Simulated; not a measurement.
An input for La 2H with hex-I2 stacking, 14 layers (in a parent form that need not be the stable one):

Input:
```yaml
crystal:
  lattice:
    - [3.782322732, -0.00000003, 0.0]
    - [-1.891161342, 3.275587584, 0.0]
    - [0.0, 0.0, 42.697625205]
  atoms:
    - { symbol: La, position: [0.0, 0.0, 0.0] }
    - { symbol: La, position: [0.3333333, 0.6666667, 0.0714286] }
    - { symbol: La, position: [0.0, 0.0, 0.1428571] }
    - { symbol: La, position: [0.3333333, 0.6666667, 0.2142857] }
    - { symbol: La, position: [0.0, 0.0, 0.2857143] }
    - { symbol: La, position: [0.3333333, 0.6666667, 0.3571429] }
    - { symbol: La, position: [0.6666667, 1.3333333, 0.4285714] }
    - { symbol: La, position: [0.0, 0.0, 0.5] }
    - { symbol: La, position: [0.6666667, 1.3333333, 0.5714286] }
    - { symbol: La, position: [0.0, 0.0, 0.6428571] }
    - { symbol: La, position: [0.6666667, 1.3333333, 0.7142857] }
    - { symbol: La, position: [0.0, 0.0, 0.7857143] }
    - { symbol: La, position: [0.6666667, 1.3333333, 0.8571429] }
    - { symbol: La, position: [0.3333333, 0.6666667, 0.9285714] }
basis:
  ecutwfc: 420
  ecutrho_ratio: 4
  xc_grid: 2
kpoints:
  mp_grid: { grid: [27, 27, 3] }
hamiltonian:
  xc: pbe
  dispersion: none
  pseudopotentials: { kind: paw }
scf:
  n_extra_bands: 26
  occupations: { method: fermi_dirac, width: 0.1 }
output:
  forces: true
  stress: true
relax:
  f_tol: 0.01
  max_steps: 60
  cell: { fix: [a, b, gamma], stress_tol: 0.03 }
```

All values below come from PBE (plane waves to 420 eV, PAW). Scalar-relativistic, without spin–orbit coupling. Its k-point mesh 27×27×3, Fermi–Dirac width 0.1 eV.

Question: What does the end of the output print (band table and long remarks left out, numbers rounded to eight decimals)?

Answer: 
```
SCF converged after 5 iterations
Free energy (F): -87501.512720 eV
Harris-Foulkes:  -87501.512720 eV  (|F-HF|=1.46e-11)
Internal energy: -87500.633498 eV  (E = F + TS)
E sigma→0 (E₀):  -87501.073109 eV
Entropy (-TS):   -0.879222 eV (-62.802 meV/atom)
Fermi energy:    10.794229 eV
--- Per-component energies (eV) ---
  E_band       = -669.774547
  E_kinetic    = 2696.352924
  E_local      = -4764.594807  (includes V_loc(G=0)·N_el)
  E_nonlocal   = 1325.714311
  E_hartree    = 1506.673276
  E_xc         = -1946.998208
  E_vxc        = -2061.132062  (∫ρ·V_xc dr)
  E_paw        = -75821.912883  (= ΣΔE_a)
  E_vpaw       = -879.461438  (= ΣTr[D̂ρ^β])
  E_aug_tail   = -0.000002  (compensation charges beyond the density's cutoff)
  E_ewald      = -10495.868109
  E_smearing   = -0.879222  (= −TS)
  E_closure    = 0.000000  (closes the sum)
  Σ components = -87501.512720   (vs F -87501.512720, Δ=0.00e0)
--- Forces (eV/Å), atoms counted from 1 ---
  atom   1  La    0.00000000    0.00000000     0.00170945
  atom   2  La     0.00000000     0.00000000    -0.00079924
  atom   3  La     0.00000000    0.00000000     0.00000000
  atom   4  La     0.00000000     0.00000000     0.00079924
  atom   5  La    0.00000000    0.00000000    -0.00170945
  atom   6  La     0.00000000    0.00000000     0.00055800
  atom   7  La    0.00000000     0.00000000    -0.00055800
  atom   8  La     0.00000000     0.00000000     0.00170945
  atom   9  La    0.00000000    0.00000000    -0.00079924
  atom  10  La     0.00000000     0.00000000     0.00000000
  atom  11  La    0.00000000    0.00000000     0.00079924
  atom  12  La     0.00000000     0.00000000    -0.00170945
  atom  13  La    0.00000000    0.00000000     0.00055800
  atom  14  La     0.00000000     0.00000000    -0.00055800
  max |Σ_I F_I| component: 1.32e-17 eV/Å
--- Stress (GPa, compression-positive) ---
       -0.225498       0.000000      0.000000
        0.000000      -0.225498       0.000000
       0.000000       0.000000       0.001930
  P = ⅓ Tr σ = -0.1497 GPa (-1.497 kbar)
--- Relaxed structure (3 steps of the walk, 3 accepted, 1 SCFs on fresh bases) ---
  F+E_penalty+E_count = -87501.51271987 eV   max|allowed force component| = 1.709e-3 eV/Å   (the final SCF, on the basis selected at the relaxed cell)
  cell:  # Å, volume = 529.0422 Å³
    - [3.78232273, -2.88564066e-8, 0.0]
    - [-1.89116134, 3.27558758, 0.0]
    - [0.0, 0.0, 42.70143934]
  atoms:
    - { symbol: La, position: [0.0, 0.0, -0.00041064] }
    - { symbol: La, position: [0.33333333, 0.66666667, 0.07112218] }
    - { symbol: La, position: [0.0, 0.0, 0.14285714] }
    - { symbol: La, position: [0.33333333, 0.66666667, 0.21459210] }
    - { symbol: La, position: [0.0, 0.0, 0.28612493] }
    - { symbol: La, position: [0.33333333, 0.66666667, 0.35767479] }
    - { symbol: La, position: [0.66666667, 1.33333333, 0.42803949] }
    - { symbol: La, position: [0.0, 0.0, 0.49958936] }
    - { symbol: La, position: [0.66666667, 1.33333333, 0.57112218] }
    - { symbol: La, position: [0.0, 0.0, 0.64285714] }
    - { symbol: La, position: [0.66666667, 1.33333333, 0.71459210] }
    - { symbol: La, position: [0.0, 0.0, 0.78612493] }
    - { symbol: La, position: [0.66666667, 1.33333333, 0.85767479] }
    - { symbol: La, position: [0.33333333, 0.66666667, 0.92803949] }
```

Cost: about 27 core-minutes (a rough figure).
